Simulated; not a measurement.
## WSi2: stress against strain

WSi2 (MoSi2 type, I4/mmm, 13.675 Å³/atom and stress up to 0.01 GPa in the relaxed cell, c along z) under a strain ε along a (axis x), the other axes held. PBE in a plane-wave DFT program (PAW, default set), 420 eV, 25×25×25 Γ-centred mesh, Fermi-Dirac smearing 0.10 eV; ions are relaxed, or left where forces stay under 0.02 eV/Å, within the symmetry of each cell. Stress is positive for a compressed cell.

Here s stands for strain and y for stress xx.

| strain (%) | stress xx (GPa) |
|---|---|
| -1.50 | 6.48 |
| -1.00 | 4.26 |
| -0.50 | 2.10 |
| 0.00 | 0.00 |
| 0.50 | -2.04 |
| 1.00 | -4.02 |
| 1.50 | -5.94 |
| 3.00 | ? |

Fit y of the 7 rows that show it with a straight line. Means: s 0, y 0.120. About the means, the sum of products is -28.980 and the sum of squares of s is 7.0000; the slope is their ratio. Least squares gives y = 0.120 - 4.1400·s. Residuals (row less fit): 0.150, 0.000, -0.090, -0.120, -0.090, 0.000, 0.150; standard error 0.123 (degrees of freedom: 5). The slope gives the elastic constant C11 = about 410 GPa.

Question: Predict the withheld y at s = 3.00 from the fit, and compare with the calculation.

Answer: y = 0.120 - 4.1400 × 3.0 = -12.300 GPa. The calculation gives -11.34 GPa, 0.960 GPa above the prediction (5.4 % of the range of y in the table). The row lies outside the fitted rows, so this is an extrapolation. From the scatter of the fitted rows alone, a prediction at this place has a standard error of 0.192 GPa, so the miss is 5.0 times that.

A polynomial of degree 2 through the 11 other runs of the series gives -11.33 there, so most of the miss is curvature that the fit leaves out. In a metal these values are sensitive to mesh and smearing; energies are taken to zero smearing, stresses follow the free energy. Spin-orbit coupling is left out, which can shift these values for the heavy elements here. Rows are the converged runs of the series near zero and its far end; series whose fitted rows scatter by over a few per cent of the range, as at a crossing or softening among them, aren't shown in this form, nor equations of state whose B0' disagrees with the runs' pressures. Most that stay on the fit to the last digits aren't either.
